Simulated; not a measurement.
Results of PBE-D4 (plane waves, PAW) for CsCl-type LiCl (model structure).

Run with plane-wave cutoff 500 eV, 10×10×10 k mesh, gaussian smearing 0.02 eV, scalar-relativistic PAW data made under PBE.

Cell (relaxed at this level):

```cif
data_ClLi
_chemical_formula_sum 'Li1 Cl1'
_space_group_name_H-M_alt 'Pm-3m'
_space_group_IT_number 221
_space_group_name_Hall '-P 4 2 3'
_cell_length_a 3.24710
_cell_length_b 3.24710
_cell_length_c 3.24710
_cell_angle_alpha 90.000
_cell_angle_beta 90.000
_cell_angle_gamma 90.000
loop_
_atom_site_label
_atom_site_type_symbol
_atom_site_symmetry_multiplicity
_atom_site_Wyckoff_symbol
_atom_site_fract_x
_atom_site_fract_y
_atom_site_fract_z
_atom_site_occupancy
Li1 Li 1 a 0.00000 0.00000 0.00000 1
Cl1 Cl 1 b 0.50000 0.50000 0.50000 1
```

Q: Predict the band gap.

A: 
- band gap = 4.51 eV (on the SCF k mesh)

Note: the relaxation could raise the start's symmetry but not lower it, so the cell can be a saddle point.

The computed numbers hold no vibrational or temperature effects.

The result took very roughly 9 core-seconds.

A model structure was made by putting elements into a prototype or built by hand; it is no filed structure, need not be a known phase, and can be a saddle point held by its symmetry.
